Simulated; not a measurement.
A slab with vacuum along the third vector:

```
CELL_PARAMETERS angstrom
      3.00360     0.00000     0.00000
      0.00000     4.24774     0.00000
      0.00000     0.00000    27.00000
ATOMIC_POSITIONS crystal
  Al 0.00000 0.50000 0.30389
  Ru 0.50000 0.00000 0.30435
  Al 0.00000 0.00000 0.38228
  Ru 0.50000 0.50000 0.38233
  Al 0.00000 0.50000 0.46058
  Ru 0.50000 0.00000 0.46060
  Al 0.00000 0.00000 0.53942
  Ru 0.50000 0.50000 0.53940
  Al 0.00000 0.50000 0.61772
  Ru 0.50000 0.00000 0.61767
  Al 0.00000 0.00000 0.69611
  Ru 0.50000 0.50000 0.69565
```

Slab: 12 atoms, Al6Ru6, 10.6 Å thick at the start; k 12x9x1, smearing 0.1 eV, dipole-corrected; single point; on the structure that PBE left under its start's symmetry; no spin, no spin-orbit, no U.

Q: What is the computed surface energy (mean of both faces) (r2SCAN, at the PBE geometry run with an electronic-structure code)?

A: 2.47 J/m²

Q: What is the computed work function of the top face (r2SCAN, at the PBE geometry)?

A: 4.76 eV
